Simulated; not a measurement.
# monolayer 1T SnS2: the defect Hf on the Sn site (Hf_Sn)

Calculation: PBE, PAW (plane waves to 420 eV). Set-up: 48-site cell; 3×3×1 Γ-centred k-points; start: the Sn site; no spin–orbit coupling; one cell size only; the cell is neutral, so no charge correction enters.

Neighbours after relaxation, in Å: of the Hf atom: S 2.58, S 2.58, S 2.58, S 2.59, S 2.59, S 2.59.

Formation energies E_f are those of the neutral cell. Chemical conditions: S-rich (Δμ(Sn) = -1.21 eV, Δμ(Hf) = -4.80 eV, bounded by HfS3 (P2_1/m); only phases computed here count, gases as isolated molecules at 0 K); Sn-richest allowed (Δμ(Sn) = -0.72 eV, Δμ(Hf) = -4.27 eV, bounded by orthorhombic SnS, HfS2 (P-3m1); only phases computed here count, gases as isolated molecules at 0 K). Reference phases: Hf: hcp Hf, Sn: beta tin.

| charge | moment (μB) | largest move off a lattice site (Å) | E_f, S-rich (eV) | E_f, Sn-richest allowed (eV) |
|---|---|---|---|---|
| 0 | not spin-polarised | 0.02 | 0.61 | 0.57 |

All states together cost roughly 29 core-minutes.
